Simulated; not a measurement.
## A computed series for Rb: thickness series

Consider Rb in the bcc (W type) structure (space group Im-3m, No. 229).

```yaml
crystal:
  lattice:
    - [-2.83551, 2.83551, 2.83551]
    - [2.83551, -2.83551, 2.83551]
    - [2.83551, 2.83551, -2.83551]
  atoms:
    - { symbol: Rb, position: [0.00000, 0.00000, 0.00000] }
```

Cartesian axes are those of the cell as printed.

Free-standing slabs (1 atom(s) a layer) normal to [110] with 15 Å of vacuum; in-plane cell held at bulk.

The values are results of PBE/PAW, scalar-relativistic without spin-orbit coupling, not measurements.

Notes on the quantities. layer's space group: with vacuum.

| change | thickness between the outermost nuclei | layer's space group |
|---|---|---|
| 1 layer | – | Cmmm (No. 65) |
| 2 layers | 4.01 Å | Cmme (No. 67) |
| 3 layers | 8.02 Å | Cmmm (No. 65) |
| 4 layers | 12.03 Å | Cmme (No. 67) |
| 5 layers | 16.04 Å | Cmmm (No. 65) |
| 6 layers | 20.05 Å | Cmme (No. 67) |
| 7 layers | 24.06 Å | Cmmm (No. 65) |

Whether these cells are dynamically stable was not tested. All final runs are without spin polarisation.
